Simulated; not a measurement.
Consider InP in the zinc blende structure (space group F-43m, No. 216; a = 5.960 Å).

Structures relaxed with PBE, spin-orbit coupling left out.

Base:

Simulated powder pattern, Co Kα, λ = 1.79026 Å (kinematic, ideal powder, no thermal factors, no anomalous dispersion; the 10 strongest lines at most, above 2 %, up to 2θ = 90°):

| 2θ (°) | I/Imax (%) | hkl |
|---|---|---|
| 30.16 | 100 | (111) |
| 34.96 | 25 | (200) |
| 50.28 | 54 | (220) |
| 59.76 | 44 | (311) |
| 62.71 | 6.6 | (222) |
| 73.86 | 8.7 | (400) |
| 81.80 | 18 | (331) |
| 84.40 | 8.7 | (420) |

Modification: every lattice vector is stretched by 1.00 %, atoms relaxed at fixed cell.

Predict the new powder pattern.


Simulated powder pattern, Co Kα, λ = 1.79026 Å (kinematic, ideal powder, no thermal factors, no anomalous dispersion; the 10 strongest lines at most, above 2 %, up to 2θ = 90°):

| 2θ (°) | I/Imax (%) | hkl |
|---|---|---|
| 29.85 | 100 | (111) |
| 34.61 | 25 | (200) |
| 49.75 | 54 | (220) |
| 59.11 | 44 | (311) |
| 62.02 | 6.7 | (222) |
| 73.01 | 8.7 | (400) |
| 80.82 | 18 | (331) |
| 83.38 | 8.7 | (420) |

The indices refer to the base's conventional cell; one index is shown for lines that coincide.

The cells carry an imposed strain or load. Stability against distortions was not tested.
